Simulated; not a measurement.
Base system: NbAgO3 in the cubic perovskite structure (space group Pm-3m, No. 221; a = 3.9499 Å; a cell from a computed database, its experimental status unchecked). Axes: x, y, z lie along the cube axes.

All numbers come from DFT with PBEsol, PAW potentials and a 420 eV plane-wave cutoff, no spin-orbit coupling.

A first run, uniaxial strain ε_xx = +0.81 %, gives secant values C11 ≈ 400 GPa and C12 ≈ 100 GPa from its stress. A second run applies biaxial strain +1.18 %, plane normal [001], relaxed out of plane.

Task: What does linear elasticity predict for −ε⊥/ε∥ in the second run, and what does the run give?

Result: Linear elasticity: 2 C12/C11 ≈ 0.5. The run gives 0.48, which agrees within the rounding of C11 and C12.

Whether these cells are dynamically stable was not tested. Many cubic perovskites are stable only at high temperature; tilts and polar distortions were not tested.
